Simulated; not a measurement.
## tetragonal indium (1 0 0) on wurtzite AlN (0 0 1) (film strained to the substrate, started from cuts of the bulks and a machine-learned relaxation; slabs Al60N60 and In30, which can lie off the formulas)

A periodic stack without vacuum, tetragonal indium (1 0 0) on wurtzite AlN (0 0 1) (film strained to the substrate, started from cuts of the bulks and a machine-learned relaxation; slabs Al60N60 and In30, which can lie off the formulas): substrate slab Al60N60, film In30, surface cells [[-4, -2], [-1, -3]] and [[1, 2], [-2, 1]], film strained by -0.8 and +3.7 %, outermost planes N/Al and In/In as cut, which need not be the usual terminations and can put a slab off its formula.

The start was prepared with a machine-learned potential, and the result is one local minimum, with the in-plane cell held and forces under 0.04 eV/Å; the film can end far from its bulk form.

Method: PBE (plane waves to 420 eV, PAW). No spin–orbit coupling; the runs are not spin-polarised; PBE gaps are too small against experiment. Its k-point mesh 3×4×1, Fermi–Dirac width 0.05 eV.

| Item | Result |
|---|---|
| interface area | 84.9 Å² |
| period | 25.29 Å |
| heights between the nearest atoms of the two slabs at the two interfaces | 2.48 and 1.64 Å |
| Al–In contacts across the interfaces within 1.22 times the sum of covalent radii | 17, mean 3.03 Å |
| In–N contacts across the interfaces within 1.22 times the sum of covalent radii | 10, mean 2.32 Å |

```xyz
150
Lattice="10.8435 -0.0003 -0.0204 2.7108 7.8245 -0.1377 -0.5012 -1.2331 25.3134" Properties=species:S:1:pos:R:3 pbc="T T T"
Al     8.9682     6.0244     1.3680
Al     8.9989     2.9508     1.3206
Al     6.2535     4.4521     1.3125
Al     6.3058     1.2921     1.3435
Al     3.5060     6.0189     1.2582
Al     3.5711     2.8872     1.3496
Al     3.5511    -0.2447     1.4027
Al    11.6928     4.4582     1.3929
Al     0.8470     1.3336     1.3980
Al     8.9898    -0.2028     1.4868
Al     9.8842     4.5050     3.8408
Al     9.8911     1.3961     3.8961
Al     7.1766     2.9366     3.8405
Al     7.1738    -0.1843     3.9255
Al     4.4592     4.5041     3.8194
Al     4.4731     1.3678     3.8764
Al     7.1605     6.0657     3.8142
Al     1.7661     2.9296     3.8804
Al     1.7475    -0.1976     3.9124
Al    12.6047     6.0724     3.8125
N      8.9685     6.0643     3.2848
N      8.9847     2.9396     3.2752
N      6.2651     4.4916     3.2511
N      6.2774     1.3587     3.2953
N      3.5513     6.0578     3.2159
N      3.5664     2.9206     3.2864
N      3.5537    -0.2035     3.3376
N     11.7023     4.4890     3.3100
N      0.8501     1.3642     3.3295
N      8.9916    -0.1833     3.3968
N      9.9162     4.5103     0.8030
N      9.8800     1.3388     0.8387
N      7.1798     2.8822     0.7859
N      7.2121    -0.2989     0.8854
N      4.4423     4.4509     0.7564
N      4.4759     1.3028     0.8182
N      7.1764     6.0061     0.7556
N      1.7523     2.8941     0.8416
N      1.7339    -0.2448     0.8456
N     12.5192     6.0303     0.7567
Al     8.9834     6.1144     6.3041
Al     8.9837     2.9863     6.3656
Al     6.2735     4.5437     6.3306
Al     6.2774     1.4211     6.3896
Al     3.5707     6.1108     6.3182
Al     3.5706     2.9806     6.3644
Al     3.5638    -0.1460     6.4192
Al    11.7007     4.5449     6.3244
Al     0.8576     1.4170     6.4038
Al     8.9901    -0.1410     6.4100
Al     9.8962     4.5913     8.8294
Al     9.8990     1.4632     8.8900
Al     7.1835     3.0284     8.8676
Al     7.1866    -0.1014     8.9130
Al     4.4797     4.5880     8.8401
Al     4.4765     1.4623     8.8907
Al     7.1818     6.1520     8.8080
Al     1.7648     3.0274     8.8732
Al     1.7654    -0.0992     8.9256
Al    12.6083     6.1587     8.7897
N      8.9893     6.1478     8.2403
N      8.9888     3.0162     8.2974
N      6.2810     4.5783     8.2614
N      6.2817     1.4549     8.3210
N      3.5763     6.1462     8.2494
N      3.5713     3.0167     8.2972
N      3.5707    -0.1124     8.3519
N     11.7031     4.5808     8.2586
N      0.8601     1.4529     8.3337
N      8.9932    -0.1082     8.3436
N      9.8883     4.5381     5.7731
N      9.8941     1.4193     5.8235
N      7.1792     2.9724     5.7804
N      7.1784    -0.1528     5.8558
N      4.4662     4.5374     5.7577
N      4.4714     1.4050     5.8139
N      7.1705     6.1020     5.7427
N      1.7640     2.9671     5.8085
N      1.7560    -0.1589     5.8482
N     12.6065     6.1050     5.7426
Al     8.9947     6.1982    11.2972
Al     8.9941     3.0686    11.3652
Al     6.2841     4.6288    11.3625
Al     6.2866     1.5062    11.3917
Al     3.5823     6.1994    11.2943
Al     3.5779     3.0692    11.3677
Al     3.5801    -0.0581    11.4129
Al    11.7116     4.6489    11.3190
Al     0.8727     1.5100    11.4183
Al     9.0029    -0.0589    11.4155
Al     9.9133     4.6680    13.8466
Al     9.9166     1.5558    13.9485
Al     7.1979     3.0912    13.9279
Al     7.1986    -0.0141    13.9339
Al     4.4570     4.6838    13.8928
Al     4.4815     1.5492    13.9108
Al     7.1792     6.2470    13.8571
Al     1.7699     3.1579    13.9070
Al     1.7852    -0.0395    13.9445
Al    12.6584     6.2582    13.8245
N      8.9946     6.2284    13.2316
N      8.9912     3.0977    13.3022
N      6.2810     4.6516    13.3230
N      6.2854     1.5369    13.3282
N      3.5974     6.2321    13.2113
N      3.5763     3.1001    13.3001
N      3.5884    -0.0200    13.3393
N     11.7167     4.7073    13.2516
N      0.8928     1.5474    13.3773
N      9.0113    -0.0237    13.3555
N      9.9000     4.6228    10.7636
N      9.9077     1.4983    10.8282
N      7.1873     3.0621    10.7999
N      7.1917    -0.0682    10.8489
N      4.4852     4.6203    10.7699
N      4.4817     1.4963    10.8185
N      7.1830     6.1815    10.7444
N      1.7672     3.0651    10.8097
N      1.7703    -0.0609    10.8550
N     12.6151     6.1968    10.7174
In     1.7810     1.7763    18.1192
In     6.7426     3.9997    16.9588
In    11.4429     6.0962    18.3728
In     2.8825    -0.9661    16.5534
In     7.8799     1.1701    16.5725
In     4.5875     1.7319    16.7532
In    10.6073     3.3716    16.4009
In     2.8095     4.4877    16.4372
In     8.9721     6.2537    16.3713
In    10.6729    -0.1338    16.5363
In     1.4669     3.0464    21.1114
In     6.6623     4.5367    20.6597
In    12.6382     5.9681    21.4843
In     2.4495    -0.0462    21.1884
In     7.1946     1.3518    19.5923
In     4.3334     2.5673    19.8742
In     9.3287     3.8666    19.1351
In     4.0275     5.6959    18.9624
In     7.5019     7.1014    18.9923
In    10.2924     0.7256    19.9122
In     1.1472     1.6572    23.9039
In     6.7814     4.7130    23.7959
In    10.3161     4.8352    24.3924
In     4.0977    -0.0380    23.8689
In     6.6466     1.6293    23.8259
In     3.8860     3.1865    23.7665
In     9.2503     2.8747    22.2895
In     3.9662     6.2471    23.7562
In     9.3836     6.6654    21.7768
In     9.3048     0.0908    23.9045
```
